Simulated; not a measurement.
Base system: SnS2 in the CdI2 type structure (space group P-3m1, No. 164; a = 3.6260 Å, c = 5.5735 Å; layered, stacked along the Cartesian z axis).

Perturbation: the layers are restacked (one layer a cell, next layer shifted by a/√3 one way, start R-3m; a/√3 is a third of the long diagonal of a hexagonal layer's cell, and shifts in brackets are in units of the in-plane vectors) and relaxed.

Levels (PAW, earlier PAW set): PBEsol-D3(BJ) (420 eV, spin-orbit coupling left out); r2SCAN (500 eV, no spin-orbit coupling).

The geometry is relaxed with PBEsol-D3(BJ).

| Property | Value |
|---|---|
| PBEsol-D3(BJ) smallest direct gap | 0.87 eV |
| PBEsol-D3(BJ) width of the top valence band | 1.38 eV |
| PBEsol-D3(BJ) band gap | 0.63 eV |
| PBEsol-D3(BJ) gap character | indirect, Γ–S₀ (38 % along) → F |

### Question
How does going to r2SCAN change the smallest direct gap, width of the top valence band, band gap and gap character?

### Answer
The smallest direct gap grows by 0.39 eV (0.87 eV → 1.26 eV); the width of the top valence band stays 1.38 eV; the band gap grows by 0.397 eV, from 0.63 eV to 1.02 eV; the gap character (in this cell's own zone, which can be folded) is still indirect, Γ–S₀ (38 % along) → F.

Single points use the geometry relaxed with PBEsol-D3(BJ). Whether these cells are dynamically stable was not tested. Labels are those of the standard path for the cell's own space group.
